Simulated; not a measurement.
C (diamond, stretched along [111] to R-3m), r2SCAN, rigid bands run with an electronic-structure code: Condition of this run: uniaxial stress along [111] of -55 GPa (compression positive) (the target of the relaxation). band gap 4.13 eV, N_c = 7.47e19 cm⁻³ and N_v = 3.03e19 cm⁻³ at 300 K, conductivity masses of 0.411 mₑ (electrons) and 0.452 mₑ (holes). Take k_BT = 0.02585 eV.

Q: A film of it is 8 nm thick. Estimate the confinement energies in an infinite well.

A: ħ²π²/(2m t²) = 0.376 eV·nm²/(m/mₑ × t²) gives 14.3 meV for electrons and 13.0 meV for holes, so the gap would widen to about 4.16 eV. Finite barriers and nonparabolic bands lower this, and with several valleys or bands the heaviest mass along the normal sets the lowest level, not this average.

Q: What thermal injection velocity √(2k_BT/πm) limits a ballistic channel?

A: 8.39e6 cm/s for electrons and 8.00e6 cm/s for holes, a ratio of √(m_h/m_e) = 1.05, for dilute carriers.

Q: Find the intrinsic carrier density and the intrinsic Fermi level.

A: n_i = √(N_c N_v) exp(−E_g/2k_BT) = 4.76e19 × exp(−79.88) = 9.7e-16 cm⁻³. The level lies (k_BT/2) ln(N_v/N_c) = -12 meV from mid-gap (positive towards the conduction band). Each 0.1 eV added to the gap lowers n_i by a factor of 6.9.

Rigid, parabolic bands with the computed gap; masses take one relaxation time for all states. Spin-orbit coupling is left out. Geometry: cell and atoms relaxed with PBEsol.
